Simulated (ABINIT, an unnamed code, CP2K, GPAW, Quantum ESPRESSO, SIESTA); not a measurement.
## PbSe (Fm-3m, 2 atoms in the cell) computed with different codes at matched settings

Self-consistent single point.

```
PbSe
1.0
    0.00000     3.13595     3.13595
    3.13595     0.00000     3.13595
    3.13595     3.13595     0.00000
Pb Se
1 1
Cartesian
  0.00000   0.00000   0.00000
  3.13595   3.13595   3.13595
```

Shared settings, as the unnamed code writes them: kpoints.mp_grid.grid = 5 5 5; scf.occupations.method = fermi_dirac; scf.occupations.width = 0.02 eV. Potentials and cutoffs stand in the table.

| code | model | pressure (GPa) | cutoff |
|---|---|---|---|
| Quantum ESPRESSO | PBEsol, GBRV 1.5 ultrasoft (PBESOL) pseudopotentials | -3.92 | 40 Ry |
| ABINIT | PBEsol, norm-conserving pseudopotentials (PseudoDojo nc-sr-04 PBEsol standard) | -3.88 | 43 Ha |
| GPAW | PBEsol, GPAW PAW datasets PBEsol (made by gpaw-setup) | -4.01 | 550 eV |
| CP2K | PBEsol, GPW, DZVP-MOLOPT-SR-GTH basis, GTH-PBE potentials (GTH_POTENTIALS) | -2.62 | grid 400 Ry |
| unnamed code | PBEsol, default PAW files made with PBE | -3.82 | 420 eV |
| SIESTA | GGA PBEsol, numerical atomic orbitals DZP, PseudoDojo PBEsol standard norm-conserving potentials (rewritten from UPF to PSML) | -2.88 | grid 400 Ry |

On the unnamed code's run: spin-orbit coupling is off.

The spread over the programs that give each value: pressure within 1.39 GPa.

CP2K and SIESTA use small atom-centred bases, whose incompleteness enters pressures, forces and empty levels differently from a plane-wave cutoff. CP2K's potentials also differ: they were made for PBE, and the one for Pb keeps the 5d electrons in the core, while Quantum ESPRESSO, GPAW and SIESTA treat them as valence. The unnamed code's pressure is given at a fixed set of plane waves, as the other plane-wave codes print theirs. In the pressure, CP2K (by 1.28) and SIESTA (by 1.02) lie more than 1 GPa from the median of the plane-wave programs.

This mesh misses zone-boundary points where a band edge of such crystals can lie, so no gaps are given.

The starting cell comes from a database of computed structures (which also holds hypothetical and non-ambient phases and stackings), without a prior relaxation at this level. Its lattice was rescaled by a random factor within 2.5 % of one.

Left out of this page: Elk (not drawn, or without a comparable value); FLEUR (with a known weakness of the program).

Keys are those of the unnamed code.
